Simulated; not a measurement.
**Worked sum: formation energy of SiC3 (P-4m2) from the elements**

This concerns the formation energy of SiC3 (P-4m2) from the elements. Reaction: Si (diamond) + 3 C (graphite) → SiC3 (P-4m2). Negative: the products are lower in energy. The value is per atom of the solid.

SiC3 (P-4m2), 4 atoms in the cell; this is a structure built by hand that this text hasn't matched to a measured one. Conventional cell: a = b = 2.7847 Å, c = 4.0926 Å, α = β = γ = 90.00°.

Setting: static, neutral cells (PAW) whose structures rest at the PBE+D3(BJ) level. The program runs with its default PAW set. Other levels take these structures. The lattices are those relaxed with PBE+D3(BJ), so at other levels the solids can be strained, which adds to the spread. The r2SCAN runs had a D4 dispersion term, which is taken off here; the PBEsol runs had none.

Total energies of the cells in eV, at zero smearing width. They compare only within one column; the weights balance every element.

```csv
cell,atoms,weight,r2SCAN,PBEsol
SiC3 (P-4m2),4,+2,-1392.16326,-1359.86313
Si (diamond),2,−1,-1278.13086,-1242.98375
C (graphite),4,−3/2,-1006.66207,-986.75221
```

r2SCAN: 2 × (-1392.16326) − (-1278.13086) − 3/2 × (-1006.66207) = 3.797 eV; dividing by 8 atoms gives 0.47 eV/atom.

PBEsol: 2 × (-1359.86313) − (-1242.98375) − 3/2 × (-986.75221) = 3.386 eV; dividing by 8 atoms gives 0.42 eV/atom.

What follows from the r2SCAN value: A formula unit of SiC3 has 4 atoms, so it forms with 0.4747 × 4 = 1.899 eV, or 183.2 kJ/mol at 96.485 kJ/mol per eV.
